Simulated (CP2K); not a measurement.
CP2K run on GaCuSeS (I2_12_12_1, 8 atoms in the cell): self-consistent single point.

Method: PBEsol, GPW, DZVP-MOLOPT-SR-GTH basis, GTH-PBE potentials (GTH_POTENTIALS) in CP2K.

The change in words: lattice scaled by 0.98. Reference geometry:
```
CELL_PARAMETERS angstrom
      6.67179     0.00000     0.00000
      2.17956     6.30573     0.00000
     -4.42273    -3.15700     3.87112
ATOMIC_POSITIONS crystal
  Ga 0.13037 0.88037 0.25000
  Ga 0.36963 0.61963 0.75000
  Cu 0.63620 0.38620 0.25000
  Cu 0.86380 0.11380 0.75000
  Se 0.25000 0.49201 0.24201
  Se 0.75000 0.00799 0.25799
  S  0.49942 0.25000 0.74942
  S  0.00058 0.75000 0.75058
```

Reference input (self-consistent single point, DFT PBEsol, GPW, DZVP-MOLOPT-SR-GTH basis, GTH-PBE potentials (GTH_POTENTIALS)): CUTOFF = 600 Ry; REL_CUTOFF = 50 Ry; SMEAR/METHOD = FERMI_DIRAC; ELECTRONIC_TEMPERATURE = 232.09 K; KPOINTS/SCHEME = MONKHORST-PACK 3 3 3; XC_FUNCTIONAL = PBE:PBESOL; Ga/BASIS_SET = DZVP-MOLOPT-SR-GTH; Ga/POTENTIAL = GTH-PBE-q13; Cu/BASIS_SET = DZVP-MOLOPT-SR-GTH; Cu/POTENTIAL = GTH-PBE-q11; Se/BASIS_SET = DZVP-MOLOPT-SR-GTH; Se/POTENTIAL = GTH-PBE-q6. This run's input differs from it in these lines:

```diff
@@ -66,5 +66,5 @@
     &CELL
-      A 6.67178600 0.00000000 0.00000000
-      B 2.17956400 6.30573000 0.00000000
-      C -4.42272900 -3.15700000 3.87111700
+      A 6.53835100 0.00000000 0.00000000
+      B 2.13597300 6.17961600 0.00000000
+      C -4.33427500 -3.09386000 3.79369500
       PERIODIC XYZ
@@ -72,10 +72,10 @@
     &COORD
-      Ga       1.68294125     4.76212552     0.96777925
-      Ga       0.49956875     1.53946948     2.90333775
-      Cu       3.98065562     1.64602293     0.96777925
-      Cu       2.69407638    -1.65015793     2.90333775
-      Se       1.66996914     2.33845665     0.93684903
-      Se       3.88023436    -0.76409165     0.99870947
-      S        0.56243280    -0.78948644     2.90109250
-      S       -1.68106930     2.35971644     2.90558300
+      Ga       1.64928262     4.66688354     0.94842375
+      Ga       0.48957738     1.50868046     2.84527125
+      Cu       3.90104293     1.61310270     0.94842375
+      Cu       2.64019507    -1.61715470     2.84527125
+      Se       1.63656993     2.29168781     0.91811213
+      Se       3.80263007    -0.74880981     0.97873537
+      S        0.55118414    -0.77369656     2.84307091
+      S       -1.64744814     2.31252256     2.84747159
     &END COORD
```

The program printed (abridged):

```
 SCF WAVEFUNCTION OPTIMIZATION

  Step     Update method      Time    Convergence         Total energy    Change
     1 NoMix/Diag. 0.30E+00      -     1.92642918      -284.6106840644 -2.85E+02
     2 Broy./Diag. 0.30E+00      -     0.27453324      -286.8099762503 -2.20E+00
     3 Broy./Diag. 0.30E+00      -     0.05959442      -283.7832598665  3.03E+00
     4 Broy./Diag. 0.30E+00      -     0.12875153      -284.0988568334 -3.16E-01
     5 Broy./Diag. 0.30E+00      -     0.02072896      -284.3639763706 -2.65E-01
     6 Broy./Diag. 0.30E+00      -     0.00608290      -284.0979876614  2.66E-01
   [... 7 lines left out ...]
    14 Broy./Diag. 0.30E+00      -     0.00000296      -284.1947254809  9.07E-07
    15 Broy./Diag. 0.30E+00      -     0.00000371      -284.1947060782  1.94E-05
    16 Broy./Diag. 0.30E+00      -     0.00000125      -284.1946914715  1.46E-05
    17 Broy./Diag. 0.30E+00      -     0.00000084      -284.1946880390  3.43E-06
  *** SCF run converged in    17 steps ***

  Overlap energy of the core charge distribution:               0.00000010963459
  Self energy of the core charge distribution:               -411.57763662610427
  Core Hamiltonian energy:                                    121.94887173854225
  Hartree energy:                                              49.49380242495844
  Exchange-correlation energy:                                -44.05972568535517
  Electronic entropic energy:                                  -0.00000000065302
  Fermi energy:                                                 0.19881617081885

  Total energy:                                              -284.19468803897718
  Total energy (extrapolated to T->0):                       -284.19468803865067

                     Mulliken Population Analysis

   [... lines left out ...]

 STRESS| Analytical stress tensor [bar]
 STRESS|                        x                   y                   z
 STRESS|      x        4.54058215217E+04  -3.34612534326E+01  -3.34222529747E+01
 STRESS|      y       -3.34612534326E+01   4.54285053619E+04   1.75369663224E+01
 STRESS|      z       -3.34222529747E+01   1.75369663224E+01   4.54579420838E+04
 STRESS| 1/3 Trace                                             4.54307563225E+04
```

The run converged in 17 iterations. Against the reference run the free energy rises by 13.3 meV/atom, the pressure goes from -0.69 to 4.54 GPa, the largest force goes from 0.140 to 0.242 eV/Å and the gap on the mesh goes from 0.296 to 0.593 eV.

The starting cell comes from a database of computed structures (which also holds hypothetical and non-ambient phases and stackings), without a prior relaxation at this level. For this run, on top of that: lattice scaled by 0.98. Values carry the incompleteness of an atom-centred basis. The potentials were made for another functional than the one used. With a pressure of about 5 GPa the cell is away from its equilibrium volume at this level.

Cost on one core of a shared machine: roughly 90 s.
